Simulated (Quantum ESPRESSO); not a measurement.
**Sensitivity of a calculation on GaN (P6_3mc, 12 atoms in the cell) to its settings**

```yaml
crystal:
  lattice:
    - [3.24179, 0.00000, 0.00000]
    - [-1.62089, 2.80747, 0.00000]
    - [0.00000, 0.00000, 15.90733]
  atoms:
    - { symbol: Ga, position: [0.00000, 0.00000, 0.00000] }
    - { symbol: Ga, position: [0.00000, 0.00000, 0.50000] }
    - { symbol: Ga, position: [0.66667, 0.33333, 0.83325] }
    - { symbol: Ga, position: [0.33333, 0.66667, 0.33325] }
    - { symbol: Ga, position: [0.66667, 0.33333, 0.16650] }
    - { symbol: Ga, position: [0.33333, 0.66667, 0.66650] }
    - { symbol: N, position: [0.00000, 0.00000, 0.87460] }
    - { symbol: N, position: [0.00000, 0.00000, 0.37460] }
    - { symbol: N, position: [0.66667, 0.33333, 0.70785] }
    - { symbol: N, position: [0.33333, 0.66667, 0.20785] }
    - { symbol: N, position: [0.66667, 0.33333, 0.04150] }
    - { symbol: N, position: [0.33333, 0.66667, 0.54150] }
```

Base run A: Quantum ESPRESSO with PBE, GBRV 1.5 ultrasoft (PBE) pseudopotentials, self-consistent single point.

Its settings: ecutwfc = 50 Ry; ecutrho = 250 Ry; occupations = smearing; smearing = marzari-vanderbilt; degauss = 0.0036749 Ry; potentials = {Ga: ga_pbe_v1.4.uspp.F.UPF, N: n_pbe_v1.2.uspp.F.UPF}; K_POINTS = automatic 5 5 1 0 0 0; conv_thr = 1e-10 Ry; mixing_beta = 0.3.

The starting cell was generated: these elements placed on a structure prototype, without a prior relaxation; it need not be a known phase or ordering of this composition. Its lattice was rescaled by a random factor within 2.5 % of one. In the base run, with a pressure of about -4 GPa the cell is away from its equilibrium volume at this level.

ΔF is the free energy per atom less that of run A. A dash stands where there is no value to compare (another energy zero or no entropy term, no result, no spin, no clean gap, or a mesh too coarse for one). Total energies depend on the potentials, the functional and any Hubbard or dispersion term, so they are compared only between runs that share all of them.

Runs B sample the zone with one or two k-points, far too few for so small a cell.

```csv
run,change,ΔF (meV/atom),pressure (GPa),largest force (eV/Å),gap on the mesh (eV),k-points
A,base,0.00,-4.22,0.084,1.446,5
B,K_POINTS: automatic 5 5 1 0 0 0 → automatic 1 1 1 0 0 0,3608.4,26.11,1.553,–,1
C,occupations: smearing → tetrahedra_opt; smearing: marzari-vanderbilt → default; degauss: 0.0036749 Ry → default,0.00,-4.22,0.084,1.446,5
D,input_dft: default → wc [Wu-Cohen GGA],–,-9.17,0.080,1.325,5
E,mixing_beta: 0.3 → 0.2; mixing_mode: default → TF,0.00,-4.21,0.084,1.446,5
F,mixing_beta: 0.3 → 0.8,0.00,-4.23,0.084,1.446,5
G,diago_david_ndim: default → 4,0.00,-4.22,0.084,1.446,5
```

Run E against A: The free energy is nearly the same (within 1 meV/atom), the pressure moves little (-4.22 to -4.21 GPa), the largest force stays at 0.084 eV/Å and the gap on the mesh stays at 1.446 eV.

Run C against A: The free energy hardly moves (within 1 meV/atom), the pressure stays at -4.22 GPa, the largest force stays at 0.084 eV/Å and the gap on the mesh stays at 1.446 eV.
